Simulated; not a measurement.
## (GaN)3/(InN)1 wurtzite (10-10) superlattice on GaN

A (10-10) superlattice of 3 layers of GaN and 1 of InN (both in the wurtzite type), in-plane lattice that of GaN; the cell holds Ga6N8In2.

Level of theory: PBE (plane waves to 420 eV, PAW). Scalar-relativistic, without spin–orbit coupling; PBE gaps are too small against experiment. Its k-point mesh 10×6×3, Fermi–Dirac width 0.01 eV.

- period = 11.73 Å
- in-plane lattice vector = 3.218 Å
- PBE gap of the superlattice over the mesh and listed points off it = 0.79 eV

```yaml
crystal:
  lattice:
    - [3.21813, 0.00000, 0.00000]
    - [0.00000, 5.24372, 0.00000]
    - [0.00000, 0.00000, 11.72708]
  atoms:
    - { symbol: Ga, position: [0.00000, 0.99773, 0.99961] }
    - { symbol: N, position: [0.00000, 0.37136, 0.00497] }
    - { symbol: Ga, position: [0.50000, 0.49808, 0.08223] }
    - { symbol: N, position: [0.50000, 0.87315, 0.07898] }
    - { symbol: Ga, position: [0.50000, 0.99685, 0.23768] }
    - { symbol: N, position: [0.50000, 0.37343, 0.24034] }
    - { symbol: Ga, position: [0.00000, 0.49685, 0.31948] }
    - { symbol: N, position: [0.00000, 0.87343, 0.31682] }
    - { symbol: Ga, position: [0.00000, 0.99808, 0.47493] }
    - { symbol: N, position: [0.00000, 0.37315, 0.47818] }
    - { symbol: Ga, position: [0.50000, 0.49773, 0.55755] }
    - { symbol: N, position: [0.50000, 0.87136, 0.55219] }
    - { symbol: In, position: [0.50000, 0.99287, 0.72811] }
    - { symbol: N, position: [0.50000, 0.40053, 0.71731] }
    - { symbol: In, position: [0.00000, 0.49287, 0.82905] }
    - { symbol: N, position: [0.00000, 0.90053, 0.83985] }
```
